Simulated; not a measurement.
Take SiO2 in the rutile structure (space group P4_2/mnm, No. 136; a = 4.155 Å, c = 2.661 Å) as the base.

Method: LDA (PAW, scalar-relativistic without spin-orbit coupling).

For the base:

| Item | Result |
|---|---|
| Width of the top valence band | 2.76 eV |
| c/a ratio | 0.641 |
| Band gap | 5.81 eV |
| Lattice parameter a | 4.155 Å |

Perturbation: hydrostatic tension (pressure −1 GPa).

How does this affect the width of the top valence band, c/a ratio, band gap and lattice parameter a?

The width of the top valence band stays essentially unchanged (2.76 eV against 2.75 eV); the c/a ratio is nearly the same (0.641 against 0.640); the band gap decreases by 0.05 eV to 5.76 eV; the lattice parameter a rises by 0.005 Å (4.155 Å → 4.160 Å).

Load acts through the strain it causes; cell and atoms are relaxed under it. Whether these cells are dynamically stable was not tested.
